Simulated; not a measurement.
CdSiAs₂ (I-42d, No. 122; start mp-3078): properties by level of theory

```tsv
level (code)	lattice constant a (Å)	c axis length (Å)	bulk modulus (GPa)	cohesive energy (eV/atom)
PBE	5.973	11.084	59.1	2.94
PBEsol	___	___	67.2	3.34
r²SCAN	5.915	___	___	___
```

Question: Fill in the missing entries.

Answer: 
- PBEsol, lattice constant a (Å): 5.876
- PBEsol, c axis length (Å): 10.960
- r²SCAN, c axis length (Å): 10.943
- r²SCAN, bulk modulus (GPa): 68.3
- r²SCAN, cohesive energy (eV/atom): 3.07

Caveats: the bulk modulus is −V dP/dV from two relaxed cells at ±2 % in volume (PBE, PBEsol, r²SCAN); the relaxation could not lower the start's symmetry, so the cell can be a saddle point above a distorted one (PBE, PBEsol, r²SCAN). The program's density-functional and Hartree–Fock values are scalar-relativistic unless marked +SOC, with PAW data made under PBE.

Static lattice: no zero-point or thermal effects.

A start named mp-… is a Materials Project structure, which can be a computed phase never made.
